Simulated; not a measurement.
For Ge2Sb2Te5 (P-3m1, No. 164, 9 atoms in the cell; start mp-3534), PBE (PAW) gives:

- equilibrium lattice constant a = 4.263 Å
- lattice parameter c = 18.071 Å
- cohesive energy = 2.86 eV/atom

What does r²SCAN (PAW) give for the same quantities?


- lattice constant a: 4.231 Å (drops by 0.8 %)
- lattice parameter c: 18.227 Å (grows by 0.9 %)
- cohesive energy: 2.75 eV/atom (drops by 0.11 eV/atom)

Changes are worked out from the printed values.

Unless a cell is named, each level is at its own relaxed cell (PBE 31.60, r²SCAN 31.40 Å³/atom).

Levels without +SOC leave out spin–orbit coupling, which shifts energies and cells of such heavy elements.

Caveats: the relaxation could not lower the start's symmetry, so the cell can be a saddle point above a distorted one (PBE, r²SCAN). The program's density-functional and Hartree–Fock values are scalar-relativistic unless marked +SOC, with PAW data made under PBE.

A start named mp-… is a Materials Project structure, which need not be a measured phase.
